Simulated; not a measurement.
Consider Pt in the fcc (Cu type) structure (space group Fm-3m, No. 225; a = 3.9719 Å; relaxed with 0.1 eV smearing). Axes: x, y, z lie along the cube axes.

Level of theory: plane-wave PAW DFT at the PBE level (unnamed code 420 eV), spin-orbit coupling left out, earlier PAW set.

Strains are applied to the cell and any free atomic positions relax; under biaxial strain the out-of-plane vector relaxes too.

One change was made to it. Results:

```tsv
quantity	base	after
energy relative to the base (free energy F)	0 meV/atom	+3.1 meV/atom
pressure	0.0 GPa	4.1 GPa
band gap	zero	zero
```

**Question.** What was done to the base?
A) uniaxial strain ε_yy = +5.45 %
B) isotropic strain −0.53 %
C) isotropic strain −5.98 %
D) biaxial strain +4.86 %, plane normal [111], relaxed out of plane

**Answer.** B, isotropic strain −0.53 %. For comparison, the energy relative to the base in the other runs: biaxial strain +4.86 %, plane normal [111], relaxed out of plane gives +59 meV/atom; isotropic strain −5.98 % gives +0.510 eV/atom; uniaxial strain ε_yy = +5.45 % gives +40 meV/atom.

Whether these cells are dynamically stable was not tested. All final runs are without spin polarisation. Pt lies near a magnetic instability that expansion can trigger; it was not tested.
